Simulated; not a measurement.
Faces of hcp Sc in 1x1 cells, as slabs relaxed from ideal cuts; for each face the lowest of the symmetric, stoichiometric cuts and spin starts that were computed. The slabs keep the symmetry of their cuts; real faces may buckle, or reconstruct in larger cells. No spin-orbit coupling, no Hubbard U.

The numbers are results of PBE (plane waves to 420 eV, PAW), not measurements.

```
face     cell area (Å²)  outermost plane spacing of the ideal cut (Å)  γ unrelaxed (J/m²)  γ relaxed (J/m²)  work function, top face (eV)
-------  --------------  --------------------------------------------  ------------------  ----------------  ----------------------------
(0001)             9.54                                          2.58                1.28              1.26                          3.58
(10-10)           17.15                                          0.96                1.25              1.20                          3.47
(10-11)           19.63                                          0.42                1.26              1.22                           ___
(10-12)           25.66                                          0.64                1.30              1.24                          3.01
(11-20)           29.70                                          1.66                1.31              1.26                           ___
(11-21)           31.20                                          0.79                1.44              1.38                          3.08
(11-22)           35.31                                          1.40                1.38              1.34                          3.18
(20-21)           35.60                                          0.23                1.28              1.23                          3.39
(21-30)           45.37                                          0.36                1.32              1.26                          3.19
(21-31)           46.36                                          0.18                1.38               ___                          3.10
(21-32)           49.22                                          0.33                1.41              1.35                           ___
```

**Question.** Some entries are withheld; supply them.

**Answer.** 
- (10-11), work function, top face (eV): 3.38
- (11-20), work function, top face (eV): 3.12
- (21-31), γ relaxed (J/m²): 1.32
- (21-32), work function, top face (eV): 3.16
